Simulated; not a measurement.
```yaml
crystal:
  lattice:
    - [2.55724, 0.00000, 0.00000]
    - [-1.27862, 2.21464, 0.00000]
    - [0.00000, 0.00000, 18.95126]
  atoms:
    - { symbol: B, position: [0.00000, 0.00000, 0.00055] }
    - { symbol: N, position: [0.00000, 0.00000, 0.08403] }
    - { symbol: B, position: [0.66667, 0.33333, 0.11176] }
    - { symbol: N, position: [0.66667, 0.33333, 0.19461] }
    - { symbol: B, position: [0.33333, 0.66667, 0.22218] }
    - { symbol: N, position: [0.33333, 0.66667, 0.30507] }
    - { symbol: B, position: [0.00000, 0.00000, 0.33286] }
    - { symbol: N, position: [0.00000, 0.00000, 0.41640] }
    - { symbol: B, position: [0.33333, 0.66667, 0.44435] }
    - { symbol: N, position: [0.33333, 0.66667, 0.52784] }
    - { symbol: B, position: [0.00000, 0.00000, 0.55555] }
    - { symbol: N, position: [0.00000, 0.00000, 0.63838] }
    - { symbol: B, position: [0.66667, 0.33333, 0.66619] }
    - { symbol: N, position: [0.66667, 0.33333, 0.74972] }
    - { symbol: B, position: [0.00000, 0.00000, 0.77768] }
    - { symbol: N, position: [0.00000, 0.00000, 0.86115] }
    - { symbol: B, position: [0.66667, 0.33333, 0.88912] }
    - { symbol: N, position: [0.66667, 0.33333, 0.97258] }
```

All values below come from PBE (plane waves to 420 eV, PAW). No spin–orbit coupling; PBE gaps are too small against experiment. Its k-point mesh 9×9×2, Fermi–Dirac width 0.01 eV.

Task: Which polytype is this, and how does it compare with the cubic form?

Result: BN 9H (hcchhchhh), stacking ACBABACAC, hexagonality 67 %, space group P3m1 (a stacking that need not occur in nature); +10.8 meV/atom against 3C, layer spacing over a = 0.8234 (ideal 0.8165).
